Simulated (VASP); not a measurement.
**AlN: energy against the displacement of an atom**

AlN (wurtzite, P6_3mc, 10.458 Å³/atom and stress up to 0.12 GPa in the relaxed cell, c along z) under a displacement u of the N atom at (1.557, 0.899, 1.904) Å, one of 4 in the cell, and of all its periodic images, along (1, 0, 0). PBEsol in VASP (plane waves, PAW), 600 eV, 12×12×6 Γ-centred mesh, Gaussian smearing 0.05 eV; the cell and the other atoms are held.

Here q stands for square of the displacement and y for E less E0.

| square of the displacement (Å²) | E less E0 (meV/cell) |
|---|---|
| 0.0000 | 0.0 |
| 0.0004 | 3.1 |
| 0.0016 | 12.6 |
| 0.0049 | 38.7 |
| 0.0324 | ? |

The 4 complete rows are fitted with a straight line, y against q. Means: q 0.0017250, y 13.60. About the means, the sum of products is 0.11719 and the sum of squares of q is 1.4827e-5; the slope is their ratio. Least squares gives y = -0.03 + 7904·q. Residuals (row less fit): 0.03, -0.03, -0.02, 0.00; standard error 0.03 (degrees of freedom: 2). By mirror symmetry the energy is the same for u and −u. Twice the slope is the force constant of this zone-centre displacement, 15.81 ± 0.02 eV/Å².

Task: Estimate the missing y (q = 0.0324); what did the run itself give?

Result: y = -0.03 + 7904 × 0.0324 = 256.06 meV/cell. The calculation gives 262.6 meV/cell, 6.54 meV/cell above the prediction (2.5 % of the range of y in the table). The row lies outside the fitted rows, so this is an extrapolation. The scatter of the fitted rows lies at the last printed digit.

A polynomial of degree 2 through the 6 other runs of the series gives 262.6 there, so most of the miss is curvature that the fit leaves out. Rows are the converged runs of the series near zero and its far end, less any whose ions stayed unrelaxed beside relaxed ones; series whose fitted rows scatter by over a few per cent of the range, as at a crossing or softening among them, aren't shown in this form. Most that stay on the fit to the last digits aren't either.
